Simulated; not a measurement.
# Response to strain in BaS

The parent structure is BaS in the rock salt structure (space group Fm-3m, No. 225).

```
BaS
1.0
    0.00000     3.16573     3.16573
    3.16573     0.00000     3.16573
    3.16573     3.16573     0.00000
Ba S
1 1
Direct
  0.00000   0.00000   0.00000
  0.50000   0.50000   0.50000
```

Cartesian axes are those of the cell as printed.

Each uniaxial strain is applied along z with all other cell strains held at zero (no lateral relaxation); any free atomic positions relax.

Calculations: PBEsol (PAW; 420 eV plane waves; no spin-orbit coupling).

Notes on the quantities. energy relative to the base: free energy F.

| change | shortest interatomic distance | band gap | energy relative to the base | gap character |
|---|---|---|---|---|
| base | 316.6 pm | 2.04 eV | 0 meV/atom | – |
| uniaxial strain ε_zz = −2.50 % | 308.7 pm | 1.91 eV | +7.2 meV/atom | indirect, Γ → M |
| uniaxial strain ε_zz = −2.00 % | 310.2 pm | 1.94 eV | +4.5 meV/atom | indirect, Γ → M |
| uniaxial strain ε_zz = −0.50 % | … | … | +0.3 meV/atom | indirect, Γ → M |
| uniaxial strain ε_zz = +0.50 % | 316.6 pm | 2.04 eV | +0.2 meV/atom | indirect, Γ → X |
| uniaxial strain ε_zz = +1.00 % | 316.6 pm | 2.04 eV | +1.0 meV/atom | indirect, Γ → X |
| uniaxial strain ε_zz = +1.50 % | 316.6 pm | 2.04 eV | +2.1 meV/atom | indirect, Γ → X |
| uniaxial strain ε_zz = +2.00 % | 316.6 pm | 2.05 eV | +3.7 meV/atom | indirect, Γ → X |
| uniaxial strain ε_zz = +2.50 % | 316.6 pm | 2.05 eV | +5.7 meV/atom | indirect, Γ → X |
| uniaxial strain ε_zz = +3.00 % | 316.6 pm | 2.05 eV | +8.1 meV/atom | indirect, Γ → X |

Q: What belongs in the blanks?

A: 
- uniaxial strain ε_zz = −0.50 %, shortest interatomic distance: 315.0 pm
- uniaxial strain ε_zz = −0.50 %, band gap: 2.01 eV

Whether these cells are dynamically stable was not tested. k-point labels follow each cell's own Brillouin zone.
